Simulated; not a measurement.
**A constructed model of the (111) surface of fcc Ni, ferromagnetic, p(2x2) layer of Pb, one a cell, on the site that continues the host's stacking (bottom of the slab: a bare face, its two planes held)**

Method: PBE (plane waves to 420 eV, PAW).

Slab: 25 atoms, 12.6 Å thick at the start; k 9x9x1, smearing 0.1 eV, dipole-corrected; 8 atoms held, the rest relaxed; symmetry of the start imposed; spin-polarised, ending with about 14.6 μB a cell; orders that need a larger cell were not tried, no spin-orbit, no U. It is one candidate, not shown to be the stable structure of the face.

```
Quantity                                              Value
-----------------------------  ----------------------------
work function of the top face                       3.88 eV
energy released by relaxation                       0.19 eV
magnetic moment of the cell                        14.62 μB
cost                           very roughly 30 core-minutes
```
